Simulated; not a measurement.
## Response to strain in HfN

Consider HfN in the rock salt structure (space group Fm-3m, No. 225; a = 4.548 Å; relaxed with 0.1 eV smearing). Axes: x, y, z lie along the cube axes.

Strains are applied to the cell and any free atomic positions relax; under stress the whole cell relaxes.

All numbers come from an electronic-structure code, PBE, PAW, cutoff 420 eV, no spin-orbit coupling, earlier PAW set.

Notes on the quantities. energy relative to the base: free energy F.

```csv
change,volume per atom,energy relative to the base
base,11.76 Å³,0 meV/atom
isotropic strain +0.90 %,12.08 Å³,+6.8 meV/atom
uniaxial strain ε_yy = −4.11 %,11.28 Å³,+42 meV/atom
"uniaxial stress, 5 GPa compression along z",?,?
"uniaxial stress, 3 GPa tension along x",11.81 Å³,+0.6 meV/atom
tensor shear ε_yz = +3.47 %,11.75 Å³,?
```

Q: Complete the table.

A: 
- uniaxial stress, 5 GPa compression along z, volume per atom: 11.69 Å³
- uniaxial stress, 5 GPa compression along z, energy relative to the base: +1.6 meV/atom
- tensor shear ε_yz = +3.47 %, energy relative to the base: +21 meV/atom

Beyond what the load breaks, stability against distortions was not tested. All final runs are without spin polarisation. An odd electron count without spin: HfN.
